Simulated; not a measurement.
Base system: Rh in the fcc (Cu type) structure (space group Fm-3m, No. 225; a = 3.832 Å; relaxed with 0.1 eV smearing). Axes: x, y, z lie along the cube axes.

Method: PBE, no spin-orbit coupling, earlier PAW set.

A first run, uniaxial strain ε_xx = −1.92 %, gives secant values C11 ≈ 430 GPa and C12 ≈ 190 GPa from its stress. A second run applies biaxial strain −1.13 %, plane normal [001], relaxed out of plane.

Q: What does linear elasticity predict for −ε⊥/ε∥ in the second run, and what does the run give?

A: Linear elasticity: 2 C12/C11 = 0.88. The run gives 0.89; any difference comes from nonlinear terms at these strains and numerical noise.

Whether these cells are dynamically stable was not tested. All final runs are without spin polarisation.
